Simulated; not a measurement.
**LaC₂ (I4/mmm, No. 139): properties by level of theory**

```
level (code)           equilibrium lattice constant a (Å)  c axis length (Å)
---------------------  ----------------------------------  -----------------
LDA                                        3.860              6.494
PBE-D3(BJ)                                     …                  …
r²SCAN+rVV10                                   …              6.564
```

**Question.** What belongs in the gaps?

**Answer.** 
- PBE-D3(BJ), equilibrium lattice constant a (Å): 3.913
- PBE-D3(BJ), c axis length (Å): 6.541
- r²SCAN+rVV10, equilibrium lattice constant a (Å): 3.936

The program's density-functional and Hartree–Fock values are scalar-relativistic unless marked +SOC, with PAW data made under PBE.

Static lattice: no zero-point or thermal effects.
